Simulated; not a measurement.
## A computed series for MoTe2: response to strain

Base system: MoTe$_{2}$ (space group P6_3/mmc, No. 194; a = 3.497 Å, c = 13.696 Å; layered, stacked along the Cartesian z axis). Axes: x lies along a and z along c of the hexagonal cell.

Strains are applied to the cell and any free atomic positions relax.

Computed with PBE-D3(BJ) (PAW, no spin-orbit coupling).

Notes on the quantities. energy relative to the base: free energy F.

```tsv
uniaxial strain ε_xx (%)	energy relative to the base (meV/atom)
-3	10.0
-2.4	6.3
-1.8	?
-1.2	1.5
-0.6	0.4
0	0.0
```

Question: Fit ΔE = Aε² + Bε³ (ε in %) to the rows shown and predict the withheld row.

Answer: Least squares on the printed values gives A = 1.02 and B = -0.032 meV/atom (largest residual 0.0 meV/atom); this predicts 3.5 meV/atom, and the run gives 3.5 meV/atom, in agreement.

Stability against distortions was not tested. The D3 term's C6 switches between coordination references near this geometry, which can add small steps to energies.
